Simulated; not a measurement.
Cubic perovskite BaLiF3

These are revPBE (plane waves, PAW) values and carry that method's errors.

Numerical settings: plane-wave cutoff 520 eV, scalar-relativistic PAW data made under PBE.

Cell (relaxed at this level):

```
CELL_PARAMETERS angstrom
      4.09943     0.00000     0.00000
      0.00000     4.09943     0.00000
      0.00000     0.00000     4.09943
ATOMIC_POSITIONS crystal
  Ba 0.00000 0.00000 0.00000
  Li 0.50000 0.50000 0.50000
  F  0.50000 0.00000 0.50000
  F  0.00000 0.50000 0.50000
  F  0.50000 0.50000 0.00000
```

* **volume per atom**: 13.78 Å³/atom
* **equilibrium lattice constant a**: 4.099 Å

Note: the relaxation could not lower the start's symmetry, so the cell can be a saddle point above a distorted one.

Spin–orbit coupling is not included.

Static lattice: no zero-point or thermal effects.

The result took roughly 40 core-seconds.
